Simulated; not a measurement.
Start of a relaxation of (CdSe)4/(CdTe)8 zinc blende (001) superlattice on CdSe (CdSe held in this type, which need not be the stable form):

```
CELL_PARAMETERS angstrom
      4.38166     0.00000     0.00000
      0.00000     4.38166     0.00000
      0.00000     0.00000    39.95006
ATOMIC_POSITIONS crystal
  Cd 0.00000 0.00000 0.00000
  Se 0.50000 0.00000 0.03877
  Cd 0.50000 0.50000 0.07753
  Se 0.00000 0.50000 0.11630
  Cd 0.00000 0.00000 0.15506
  Se 0.50000 0.00000 0.19383
  Cd 0.50000 0.50000 0.23260
  Se 0.00000 0.50000 0.27136
  Cd 0.00000 0.00000 0.31013
  Te 0.50000 0.00000 0.35324
  Cd 0.50000 0.50000 0.39636
  Te 0.00000 0.50000 0.43948
  Cd 0.00000 0.00000 0.48260
  Te 0.50000 0.00000 0.52571
  Cd 0.50000 0.50000 0.56883
  Te 0.00000 0.50000 0.61195
  Cd 0.00000 0.00000 0.65506
  Te 0.50000 0.00000 0.69818
  Cd 0.50000 0.50000 0.74130
  Te 0.00000 0.50000 0.78442
  Cd 0.00000 0.00000 0.82753
  Te 0.50000 0.00000 0.87065
  Cd 0.50000 0.50000 0.91377
  Te 0.00000 0.50000 0.95688
```

The numbers are results of PBE (plane waves to 420 eV, PAW), not measurements. Spin–orbit coupling is left out. Its k-point mesh 6×6×1, Fermi–Dirac width 0.01 eV.

Held fixed: cell quantities a, b, angles; free forces relaxed under 0.02 eV/Å.

Q: What does it relax into, and how much energy is released?

A: The energy falls by 0.143 eV, and the end has space group P-4m2, which the start had and the run cannot lower.

```
CELL_PARAMETERS angstrom
      4.38166     0.00000     0.00000
      0.00000     4.38166     0.00000
      0.00000     0.00000    40.98856
ATOMIC_POSITIONS crystal
  Cd 0.00000 0.00000 0.00354
  Se 0.50000 0.00000 0.04160
  Cd 0.50000 0.50000 0.07958
  Se 0.00000 0.50000 0.11735
  Cd 0.00000 0.00000 0.15506
  Se 0.50000 0.00000 0.19277
  Cd 0.50000 0.50000 0.23054
  Se 0.00000 0.50000 0.26853
  Cd 0.00000 0.00000 0.30659
  Te 0.50000 0.00000 0.35012
  Cd 0.50000 0.50000 0.39360
  Te 0.00000 0.50000 0.43718
  Cd 0.00000 0.00000 0.48075
  Te 0.50000 0.00000 0.52434
  Cd 0.50000 0.50000 0.56791
  Te 0.00000 0.50000 0.61149
  Cd 0.00000 0.00000 0.65506
  Te 0.50000 0.00000 0.69864
  Cd 0.50000 0.50000 0.74221
  Te 0.00000 0.50000 0.78579
  Cd 0.00000 0.00000 0.82937
  Te 0.50000 0.00000 0.87295
  Cd 0.50000 0.50000 0.91653
  Te 0.00000 0.50000 0.96000
```
